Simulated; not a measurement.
System: interstitial H in rock-salt PbTe (charge state +1). The step: a direct jump of one H atom; the atom moves 1.36 Å along (0.14, 0.15, 0.00) of the unit cell; the moving atom starts with neighbours Te at 1.71 Å and ends with Te at 1.71 Å. A PBE band (plane-wave PAW, one k-point at (0.250, 0.250, 0.250), 64 host sites, 23 SCF runs with any check of the saddle's order, static, no finite-size correction) gives a forward barrier of 0.12 eV. The saddle point's order was not checked, and it lies on a symmetry element of the cell, where a band can be held. The charge state is imposed; whether it is stable for some Fermi level was not computed. Sites that were not tried may lie lower.

Single points at the band's start and saddle point can refine it. Rough cost of one point, in units of the band's mean SCF on the same machine:

```csv
Level,Cost of one point
"PBE, a 2×2×2 k-point mesh shifted by half a step",about 4
"r2SCAN at 500 eV, one k-point at (0.250, 0.250, 0.250)",under 2
```

Question: Which of these move the barrier by more than 0.1 eV, and how far does each move it?

Answer: Not one does. PBE, a 2×2×2 k-point mesh shifted by half a step: -0.01 eV; r2SCAN at 500 eV, one k-point at (0.250, 0.250, 0.250): +0.06 eV. Each functional is compared with PBE at the same k-points.

The program is an electronic-structure code.
